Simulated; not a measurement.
Impurities on the Si site of metastable 2H silicon carbide. The bounds on chemical potentials count only the phases computed here; "not settled" covers levels within 0.1 eV of a band edge and carriers that are partly localised.

These are PBE, PAW (plane waves to 420 eV) values and carry that method's errors. Set-up: 96-site cell; 2×2×2 shifted k-points; host gap 2.31 eV; charged states image-corrected; no spin–orbit coupling; no Hubbard U; corrections pass 1 eV, so highly charged states may be off by several tenths; flagged in the runs: for some of the defects a host whose relaxation on this sampling wasn't shown to rest, a strain field that reaches the edge of the cell, host ions not shown at rest.

```
impurity  neighbours in the neutral state (Å)         moment (μB)  E_f of the neutral state (eV; limit and bounding phases)               levels above the VBM (eV)
--------  -----------------------------------  ------------------  --------------------------------------------------------  --------------------------------------
Fe             C 1.90, C 1.90, C 1.90, C 1.93  not spin-polarised                               3.63 (C-rich, FeSi (P2_13))                (+1/0) 0.29; (0/−1) 1.43
W              C 2.02, C 2.02, C 2.03, C 2.08                 2.0                               4.31 (C-rich, hexagonal WC)                             not settled
Ni             C 1.96, C 1.96, C 1.96, C 1.97                 2.0                               4.62 (C-rich, SiNi2 (Pnma))  (+1/0) 0.27; (0/−1) 0.76; (−1/−2) 1.99
Ta             C 2.03, C 2.06, C 2.06, C 2.10                 1.0                              4.07 (C-rich, rock-salt TaC)                             (+1/0) 1.84
Mo             C 2.02, C 2.02, C 2.03, C 2.08                 2.0                           4.15 (C-rich, tetragonal MoSi2)               (+2/+1) 0.27; (+1/0) 0.79
N              C 1.57, C 1.57, C 1.59, C 2.45                 1.0                                 7.14 (C-rich, beta Si3N4)                (+1/0) 1.08; (0/−1) 1.52
Al             C 1.99, C 1.99, C 1.99, C 1.99          fractional                                                         –                        shallow acceptor
```

Deep levels: Fe, Ni, Ta, Mo, N. Shallow donors: none. Shallow acceptors: Al. No level in the gap: none. Not decided here: W.
